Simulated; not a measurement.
## A computed series for HgTe: response to strain

Start from HgTe in the zinc blende structure (space group F-43m, No. 216).

```
HgTe
1.0
    0.00000     3.32533     3.32533
    3.32533     0.00000     3.32533
    3.32533     3.32533     0.00000
Hg Te
1 1
Direct
  0.00000   0.00000   0.00000
  0.25000   0.25000   0.25000
```

Cartesian axes are those of the cell as printed.

Strains are applied to the cell and any free atomic positions relax.

Computed with PBE/PAW, no spin-orbit coupling.

Notes on the quantities. energy relative to the base: free energy F.

```json
[
 {"case": "base", "shortest interatomic distance": "2.880 Å", "energy relative to the base": "0 meV/atom"},
 {"case": "tensor shear ε_xy = +1.71 %", "shortest interatomic distance": "2.873 Å", "energy relative to the base": "+2.6 meV/atom"},
 {"case": "tensor shear ε_xy = +0.57 %", "shortest interatomic distance": "2.877 Å", "energy relative to the base": "+0.3 meV/atom"},
 {"case": "tensor shear ε_xy = +2.00 %", "shortest interatomic distance": "2.872 Å", "energy relative to the base": "+3.5 meV/atom"},
 {"case": "tensor shear ε_xy = +0.29 %", "shortest interatomic distance": "2.878 Å", "energy relative to the base": "+0.1 meV/atom"},
 {"case": "tensor shear ε_xy = +1.43 %", "shortest interatomic distance": "[?]", "energy relative to the base": "[?]"},
 {"case": "tensor shear ε_xy = +0.86 %", "shortest interatomic distance": "2.876 Å", "energy relative to the base": "+0.7 meV/atom"},
 {"case": "tensor shear ε_xy = +1.14 %", "shortest interatomic distance": "2.875 Å", "energy relative to the base": "+1.2 meV/atom"}
]
```

### Question
What belongs in the blanks?

### Answer

- tensor shear ε_xy = +1.43 %, shortest interatomic distance: 2.874 Å
- tensor shear ε_xy = +1.43 %, energy relative to the base: +1.8 meV/atom

Stability against distortions was not tested. The final runs are not spin-polarised.
